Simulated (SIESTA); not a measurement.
## Input and output of a self-consistent single point for GaP (R3m, 2 atoms in the cell) (SIESTA)

Computed with GGA PBE, numerical atomic orbitals TZP, PseudoDojo PBE standard norm-conserving potentials (rewritten from UPF to PSML) (SIESTA).

Input:

```
# files in the folder: Ga.psml P.psml (PseudoDojo PBE standard)
SystemName  GaP
SystemLabel siesta

NumberOfAtoms                2
NumberOfSpecies              2
%block ChemicalSpeciesLabel
  1 31 Ga
  2 15 P
%endblock ChemicalSpeciesLabel
LatticeConstant              1.0 Ang
%block LatticeVectors
     0.000000000    2.733175000    2.733175000
     2.733175000    0.000000000    2.733175000
     2.733175000    2.733175000    0.000000000
%endblock LatticeVectors
AtomicCoordinatesFormat      Ang
%block AtomicCoordinatesAndAtomicSpecies
     0.028867794    0.028867794    0.028867794  1
     1.366587500    1.366587500    1.366587500  2
%endblock AtomicCoordinatesAndAtomicSpecies

XC.functional                GGA
XC.authors                   PBE
PAO.BasisSize                TZP
PAO.EnergyShift              0.01 Ry
MeshCutoff                   400 Ry
%block kgrid.MonkhorstPack
    4   0   0  0.0
    0   4   0  0.0
    0   0   4  0.0
%endblock kgrid.MonkhorstPack
OccupationFunction           FD
ElectronicTemperature        0.02 eV

MaxSCFIterations             150
SCF.Mixer.Method             Pulay
SCF.Mixer.Weight             0.1
SCF.Mixer.History            6
SCF.DM.Tolerance             1.0E-05
Diag.ParallelOverK           true
WriteForces                  true
```

Output, abridged:

```
reinit: Reading from file input.fdf

reinit: System Name: GaP
reinit: System Label: siesta

coor:   Atomic-coordinates input format  =     Cartesian coordinates
coor:                                          (in Angstroms)

siesta: Atomic coordinates (Bohr) and species
siesta:      0.05455   0.05455   0.05455  1        1
siesta:      2.58248   2.58248   2.58248  2        2

siesta: System type = bulk

initatomlists: Number of atoms, orbitals, and projectors:      2    39    36

siesta: ******************** Simulation parameters ****************************
redata: Spin configuration                          = none
redata: Time-Reversal Symmetry                      = T
redata: Number of Atomic Species                    =        2
redata: Mesh Cutoff                                 =   400.0000 Ry
redata: Net charge of the system                    =     0.0000 |e|
redata: Min. number of SCF Iter                     =        0
redata: Max. number of SCF Iter                     =      150
redata: SCF convergence failure will abort job
redata: SCF mix quantity                            = Hamiltonian
redata: Mix DM or H after convergence               =   F
redata: Recompute H after scf cycle                 =   F
redata: Mix DM in first SCF step                    =   T
redata: No kicks to SCF
redata: DM Mixing Weight for Kicks                  =     0.5000
redata: Require Harris convergence for SCF          =   F
redata: Harris energy tolerance for SCF             =     0.000100 eV
redata: Require DM convergence for SCF              =   T
redata: DM tolerance for SCF                        =     0.000010
redata: Require EDM convergence for SCF             =   F
redata: EDM tolerance for SCF                       =     0.001000 eV
redata: Require H convergence for SCF               =   T
redata: Hamiltonian tolerance for SCF               =     0.001000 eV
redata: Require (free) Energy convergence for SCF   =   F
redata: (free) Energy tolerance for SCF             =     0.000100 eV
redata: Using DFT-D3 dispersion                     =   F
redata: Using Saved Data (generic)                  =   F
redata: Method of Calculation                       = Diagonalization
redata: Electronic Temperature                      =   232.0904 K
redata: Number of TDED substeps                     =        3
redata: Dynamics option                             = Single-point calculation
redata: Save all siesta data in one NC              =   F
redata: ***********************************************************************

%block SCF.Mixers
  Pulay
%endblock SCF.Mixers

%block SCF.Mixer.Pulay
  # Mixing method
  method pulay
  variant stable

  # Mixing options
  weight 0.1000
  weight.linear 0.1000
  history 6
%endblock SCF.Mixer.Pulay

DM_history_depth set to one: no extrapolation allowed by default for geometry relaxation
Size of DM history Fstack: 1
Total number of electrons:    18.000000
Total ionic charge:    18.000000

* ProcessorY, Blocksize:    1  40

* Orbital distribution balance (max,min):    39    39

k-point displ. along   1 input, could be:     0.00    0.50
k-point displ. along   2 input, could be:     0.00    0.50
k-point displ. along   3 input, could be:     0.00    0.50
 Kpoints in:           48 . Kpoints trimmed:           44

siesta: k-grid: Number of k-points = 44
siesta: k-points from Monkhorst-Pack grid
siesta: k-cutoff (effective) =     7.731 Ang
siesta: k-point supercell and displacements
siesta: k-grid:     4     0     0      0.000
siesta: k-grid:     0     4     0      0.000
siesta: k-grid:     0     0     4      0.000

diag: Algorithm                                     = D&C
diag: Parallel over k                               =   F
diag: Use parallel 2D distribution                  =   F
diag: Parallel block-size                           = 40
diag: Parallel distribution                         =     1 x     1
diag: Used triangular part                          = Lower
diag: Absolute tolerance                            =  0.100E-15
diag: Orthogonalization factor                      =  0.100E-05
diag: Memory factor                                 =  1.0000

superc: Internal auxiliary supercell:     5 x     5 x     5  =     125
superc: Number of atoms, orbitals, and projectors:    250   4875   4500

                        Single-point calculation

superc: Internal auxiliary supercell:     5 x     5 x     5  =     125
superc: Number of atoms, orbitals, and projectors:    250   4875   4500

outcell: Unit cell vectors (Ang):
        0.000000    2.733175    2.733175
        2.733175    0.000000    2.733175
        2.733175    2.733175    0.000000

outcell: Cell vector modules (Ang)   :    3.865293    3.865293    3.865293
outcell: Cell angles (23,13,12) (deg):     60.0000     60.0000     60.0000
outcell: Cell volume (Ang**3)        :     40.8350
new_DM -- step:     1
Initializing Density Matrix...

Attempting to read DM from file... Failed...
DM filled with atomic data:

InitMesh: MESH = 40 x 40 x 40 = 64000
InitMesh: Mesh cutoff (required, used) =   400.000   443.965 Ry

stepf: Fermi-Dirac step function

        iscf     Eharris(eV)        E_KS(eV)     FreeEng(eV)     dDmax    Ef(eV) dHmax(eV)
   scf:    1    -2267.759203    -2268.686037    -2268.686037  1.732336 -4.146263  4.366635
   scf:    2    -2268.961715    -2268.827975    -2268.827975  0.024925 -3.717944  3.595835
   scf:    3    -2269.189320    -2269.071730    -2269.071730  0.087110 -3.311422  0.499775
   scf:    4    -2269.080203    -2269.076772    -2269.076772  0.029643 -3.786088  0.171630
   scf:    5    -2269.075796    -2269.076450    -2269.076450  0.011785 -3.539956  0.204532
   scf:    6    -2269.077550    -2269.077053    -2269.077053  0.008726 -3.673964  0.005372
   scf:    7    -2269.077031    -2269.077044    -2269.077044  0.000974 -3.697268  0.031972
   scf:    8    -2269.077060    -2269.077054    -2269.077054  0.001014 -3.674206  0.004424
   scf:    9    -2269.077054    -2269.077054    -2269.077054  0.000112 -3.677086  0.000308
   scf:   10    -2269.077054    -2269.077054    -2269.077054  0.000008 -3.676901  0.000010

SCF Convergence by DM+H criterion
max |DM_out - DM_in|         :     0.0000075994
max |H_out - H_in|      (eV) :     0.0000098142
SCF cycle converged after 10 iterations

Using DM_out to compute the final energy and forces

siesta: E_KS(eV) =            -2269.0771

siesta: E_KS - E_eggbox =     -2269.0771

siesta: Atomic forces (eV/Ang):
     1   -0.323088   -0.323088   -0.323087
     2    0.323964    0.323964    0.323964
   Tot    0.000876    0.000876    0.000877
   Max    0.323964
   Res    0.323526    sqrt( Sum f_i^2 / 3N )
   Max    0.323964    constrained

Stress tensor Voigt[x,y,z,yz,xz,xy] (kbar):      -13.55      -13.55      -13.55       -9.50       -9.50       -9.50
(Free)E + p*V (eV/cell)    -2268.7316
Target enthalpy (eV/cell)    -2269.0771

siesta: Program's energy decomposition (eV):
siesta: Ebs     =      -266.951894
siesta: Eions   =      2614.633044
siesta: Ena     =       196.747184
siesta: Ekin    =      1774.831539
siesta: Enl     =     -1009.744195
siesta: Eso     =         0.000000
siesta: Edftu   =         0.000000
siesta: DEna    =         9.350050
siesta: DUscf   =         0.489937
siesta: DUext   =         0.000000
siesta: Ex      =      -590.164442
siesta: Ec      =       -35.954082
siesta: Exc     =      -626.118524
siesta: Eharris =     -2269.077054
siesta: Etot    =     -2269.077054
siesta: FreeEng =     -2269.077054

siesta: Atomic forces (eV/Ang):
siesta:      1   -0.323088   -0.323088   -0.323087
siesta:      2    0.323964    0.323964    0.323964
siesta: ----------------------------------------
siesta:    Tot    0.000876    0.000876    0.000877

siesta: Stress tensor (static) (eV/Ang**3):
siesta:    -0.008459   -0.005927   -0.005927
siesta:    -0.005927   -0.008459   -0.005927
siesta:    -0.005927   -0.005927   -0.008459

siesta: Cell volume =         40.834977 Ang**3

siesta: Pressure (static):
siesta:                Solid            Molecule  Units
siesta:           0.00009213         -0.00002330  Ry/Bohr**3
siesta:           0.00845915         -0.00213929  eV/Ang**3
siesta:          13.55305445         -3.42751735  kBar
```

The run converged in 10 iterations.

The starting cell has typed, rounded lattice constants, without a prior relaxation at this level. Its lattice was rescaled by up to half a per cent. One atom was moved a little off its site on purpose. Values carry the incompleteness of an atom-centred basis.
